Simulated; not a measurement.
Response to strain in ZnSe

The parent structure is ZnSe in the zinc blende structure (space group F-43m, No. 216; a = 5.733 Å). Axes: x, y, z lie along the cube axes.

Strains are applied to the cell and any free atomic positions relax; under biaxial strain the out-of-plane vector relaxes too.

All numbers come from PBE, PAW, 420 eV (spin-orbit coupling left out), earlier PAW set.

Candidates:
(a) tensor shear ε_yz = +3.55 %
(b) biaxial strain +3.17 %, plane normal [110], relaxed out of plane
(c) strain tensor (xx, yy, zz, yz, xz, xy) = (−1.97, −1.53, −1.02, −0.16, +1.19, −0.88) %

Notes on the quantities. energy relative to the base: free energy F.

### Question
Order them by energy relative to the base, highest first.

### Answer
(b) biaxial strain +3.17 %, plane normal [110], relaxed out of plane (+16 meV/atom), (a) tensor shear ε_yz = +3.55 % (+14 meV/atom), (c) strain tensor (xx, yy, zz, yz, xz, xy) = (−1.97, −1.53, −1.02, −0.16, +1.19, −0.88) % (+12 meV/atom)

A biaxial case was relaxed in a doubled cell and then solved in the primitive one. No phonon test of stability was made.
